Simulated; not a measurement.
The parent structure is AlAs in the zinc blende structure (space group F-43m, No. 216; a = 5.674 Å).

Modification: every lattice vector is shortened by 1.79 %, atoms relaxed at fixed cell.

Levels (PAW, earlier PAW set): PBEsol (420 eV, no spin-orbit coupling); r2SCAN (500 eV, without spin-orbit coupling); HSE06 (420 eV, no spin-orbit coupling); PBEsol+SOC (420 eV, spin-orbit coupling included); HSE06+SOC (420 eV, spin-orbit coupling included).

One geometry, relaxed with PBEsol, under each level:

Notes on the quantities. hole mass: degenerate bands, along [100].

The valence-band top lists the three highest levels at Γ (Kramers pairs under SOC), from the VBM.

| level | band gap | lowest conduction level above the VBM at special points | valence-band top at Γ | electron mass | hole mass | pressure |
|---|---|---|---|---|---|---|
| PBEsol | 1.25 eV | X 1.25 eV; U 2.12 eV; K 2.12 eV; L 2.26 eV | 0.00, 0.00, 0.00 eV | 0.78 mₑ along k, 0.23 mₑ across (at X) | 0.13, 0.46, 0.46 mₑ (at Γ) | 44.0 kbar |
| r2SCAN | [?] | [?] | – | [?] | [?] | [?] |
| HSE06 | 2.00 eV | X 2.00 eV; U 2.92 eV; K 2.92 eV; Γ 3.37 eV | – | – | – | – |
| PBEsol+SOC | 1.15 eV | X 1.15 eV; U 2.02 eV; K 2.02 eV; L 2.16 eV | 0.00, 0.00, -0.31 eV | 0.78 mₑ along k, 0.23 mₑ across (at X) | 0.16, 0.45 mₑ (at Γ) | 43.9 kbar |
| HSE06+SOC | 1.89 eV | X 1.89 eV; U 2.80 eV; K 2.80 eV; Γ 3.26 eV | 0.00, 0.00, -0.33 eV | – | – | – |

Task: Give the withheld r2SCAN results.

Result: 
- r2SCAN, band gap: 1.73 eV
- r2SCAN, lowest conduction level above the VBM at special points: X 1.73 eV; U 2.62 eV; K 2.62 eV; L 2.86 eV
- r2SCAN, electron mass: 0.77 mₑ along k, 0.23 mₑ across (at X)
- r2SCAN, hole mass: 0.16, 0.46, 0.46 mₑ (at Γ)
- r2SCAN, pressure: 47.2 kbar

Single points use the geometry relaxed with PBEsol. Their cutoffs differ, which shifts pressures a little. HSE06 gaps are upper bounds (no full band path). Differences between runs with and without spin-orbit coupling are approximate. The cells carry an imposed strain or load. Effective masses come from finite differences of ±0.01 Å⁻¹. Along k means along the line from Γ to the band edge. Stability against distortions was not tested.
